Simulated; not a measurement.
The complex Ag vacancy + C interstitial in fcc Ag (the Ag site; off centre in the vacancy) and its isolated parts, neutral cells.

All values below come from PBE, PAW (plane waves to 420 eV). Set-up: 32-site cell; 6×6×6 shifted k-points; finite-size errors of tenths of an eV; the relaxation kept the symmetry of the starting site.

```json
[
 {"defect": "Ag vacancy", "charge": "0", "E_f, elements as references (eV)": "0.82"},
 {"defect": "C interstitial [started at void with 6Ag nearest]", "charge": "0", "E_f, elements as references (eV)": "4.18"},
 {"defect": "Ag vacancy + C interstitial", "charge": "0", "E_f, elements as references (eV)": "4.85"}
]
```

Binding energy, the parts less the complex: 0.82 + 4.18 − (4.85) = 0.15 eV, within the error of this cell, so no clear binding.
